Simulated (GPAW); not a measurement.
Short convergence ladders for SnS₂ (P-3m1, 3 atoms in the cell)

```yaml
crystal:
  lattice:
    - [1.81587, -3.14519, 0.00000]
    - [1.81587, 3.14519, 0.00000]
    - [0.00000, 0.00000, 5.87050]
  atoms:
    - { symbol: Sn, position: [0.00000, 0.00000, 0.00000] }
    - { symbol: S, position: [0.33333, 0.66667, 0.25000] }
    - { symbol: S, position: [0.66667, 0.33333, 0.75000] }
```

Base method: PBE, GPAW PAW datasets PBE (gpaw-data 1.0.1) (plane waves; GPAW).

Base settings: mode = pw; ecut = 550 eV; xc = PBE; kpts = 5 5 2; mesh shift (steps) = 0 0 0; occupations.name = fermi-dirac; occupations.width = 0.05 eV; nbands = -8; convergence.density = 1e-05 e/electron; convergence.energy = 1e-05 eV/electron.

The count of work is k-points × plane waves × bands × iterations; it is no time. Core times come from one kind of shared machine, to one figure; runs under 30 s give none.

**The force threshold of a relaxation**

On SnS2 (P3m1, 3 atoms in the cell): one atom moved by 0.15 angstrom.

In this ladder: optimizer = LBFGS.

The mesh stays at the base's, so the ladder's end is converged at best in this setting alone.

Only quantities that move along the ladder and can be compared are tabulated; the gap is left out on so coarse a mesh.

```tsv
fmax	free energy less the last step's (meV/atom)	largest force left (eV/Å)	relaxation steps
0.2 eV/Å	0.19	0.0952	2
0.1 eV/Å	0.19	0.0952	2
0.05 eV/Å	0.00	0.0050	4
0.03 eV/Å	0.00	0.0050	4
0.02 eV/Å	0.00	0.0050	4
0.01 eV/Å	0.00	0.0050	4
0.005 eV/Å	0.00	0.0023	5
0.002 eV/Å	0.00	0.0007	6
0.001 eV/Å	0.00	0.0007	6
```

Coarsest fmax that holds the free energy within 0.1 meV/atom of the last step, with all finer ones: 0.05 eV/Å; the step before is off by 0.19 meV/atom.

Coarsest fmax that holds the largest force left within 0.005 eV/Å of the last step, with all finer ones: 0.05 eV/Å; the step before is off by 0.095 eV/Å.

**The size of the supercell around a displaced atom**

On SnS₂ (P-3m1, 3 atoms in the cell), and larger cells.

Steps: 1 x 1 x 1 supercell, one Sn atom moved by 0.02 angstrom along z; 2 x 1 x 1 supercell, one Sn atom moved by 0.02 angstrom along z; and so on, with the mesh thinned in proportion.

Only quantities that move along the ladder and can be compared are tabulated.

```csv
atoms,largest change of a force by the displacement (eV/Å),count of work / last,core time / last (rough)
3,0.3670,0.021,–
6,0.2660,0.12,0.06
12,0.2113,0.17,0.1
24,0.2146,0.30,0.3
36,0.2022,1.0,1
```

Smallest size that holds the largest change of a force by the displacement within 0.005 eV/Å: not settled: the last two steps still differ by 0.012 eV/Å, over half the tolerance, so the ladder does not show it.

On the base run: the starting cell has typed, rounded lattice constants, without a prior relaxation at this level. Its lattice was rescaled by up to half a per cent. In the base run, with a pressure of about 4 GPa the cell is away from its equilibrium volume at this level.
